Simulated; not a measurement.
## NaYS2, response to strain

The reference is NaYS$_{2}$ (space group R-3m, No. 166; a = 3.9843 Å, c = 20.0450 Å (hexagonal axes); a model cell). Axes: x lies along a and z along c of the hexagonal cell.

Strains are applied to the cell and any free atomic positions relax; under biaxial strain the out-of-plane vector relaxes too.

The values are results of DFT with PBE, PAW potentials and a 420 eV plane-wave cutoff, no spin-orbit coupling, not measurements.

Candidates:
(a) biaxial strain +3.03 %, plane normal [001], relaxed out of plane
(b) isotropic strain −0.32 %
(c) strain tensor (xx, yy, zz, yz, xz, xy) = (+2.90, +0.44, +0.99, −0.57, −0.56, −0.52) %

Before the change:

| Quantity | Result |
|---|---|
| Band gap | 2.32 eV |

Q: Order them by band gap, highest first.

A: (a) biaxial strain +3.03 %, plane normal [001], relaxed out of plane (2.40 eV), (c) strain tensor (xx, yy, zz, yz, xz, xy) = (+2.90, +0.44, +0.99, −0.57, −0.56, −0.52) % (2.36 eV), (b) isotropic strain −0.32 % (2.29 eV)

No phonon test of stability was made.
